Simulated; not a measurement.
Terminations of the (110) surface of bcc Nb, measured from the surface 'clean 1x1'. Atoms come from or go to: Ag: fcc Ag, Co: hcp Co, ferromagnetic, Ga: alpha gallium, Hf: hcp Hf, In: tetragonal indium, Ir: fcc Ir, Mg: hcp Mg, Nb: bcc Nb, Rh: fcc Rh, Si: silicon, Sn: beta tin, Te: trigonal Te. ΔE is the energy of forming the row's surface from that one (negative: more stable at these reservoirs); the vacuum level's shift is aligned on the shared bottom. No zero-point or thermal terms. These are constructed structures in small cells; real faces may alloy, dewet or reconstruct in larger ones, and not all known structures of the face are among them. Slabs of about 12 Å with all that they carry, Fermi-Dirac smearing of 0.1 eV. Bottom of the slabs: a bare face, its two planes held. Relaxed from the named starts with such symmetry as they have, on meshes of like density; energies extrapolated to zero smearing; no spin-orbit coupling, no U. Spin-polarised runs, if any, are marked in brackets, and their order is one that fits the cell; the others ran without spin. A dash marks a value that is undefined for that row (no clear gap, or no work function of a gapped slab) or was not read reliably on its mesh.

The numbers are results of PBE (plane waves to 420 eV, PAW), not measurements.

```csv
surface,atoms added per 1x1,ΔE per 1x1 (eV),shift of the vacuum level (eV),work function (eV)
"a cell of two sites (a+b, b-a) layer of Ga, one a cell, on the site that continues the host's stacking",+0.5 Ga,?,-0.40,4.08
"p(2x2) layer of Te, one a cell, on the site that continues the host's stacking",+0.25 Te,-0.67,0.17,4.66
a layer of Mg in place of the second plane,"+1 Mg, -1 Nb",?,0.37,4.86
a layer of Sn in place of the third plane,"-1 Nb, +1 Sn",0.25,0.07,4.54
a layer of Ir in place of the second plane,"+1 Ir, -1 Nb",-0.34,-0.08,4.42
a layer of Ag in place of the third plane,"+1 Ag, -1 Nb",0.33,-0.02,4.46
a layer of Rh in place of the second plane,"-1 Nb, +1 Rh",-0.31,-0.02,4.47
"a cell of two sites (a+b, b-a) layer of In, one a cell, on the site that continues the host's stacking",+0.5 In,-0.29,-0.21,4.27
one row in 4 of the top plane missing,-0.25 Nb,0.20,-0.50,3.99
a layer of Hf in place of the third plane,"+1 Hf, -1 Nb",0.31,-0.05,4.44
"a layer of Co in place of the second plane [spin, 0.8 μB a cell]","+1 Co, -1 Nb",0.33,0.03,4.53
a layer of Si in place of the third plane,"-1 Nb, +1 Si",?,-0.01,4.47
```

Some entries are withheld; supply them.


- a cell of two sites (a+b, b-a) layer of Ga, one a cell, on the site that continues the host's stacking, ΔE per 1x1 (eV): -0.25
- a layer of Mg in place of the second plane, ΔE per 1x1 (eV): 0.72
- a layer of Si in place of the third plane, ΔE per 1x1 (eV): -0.77
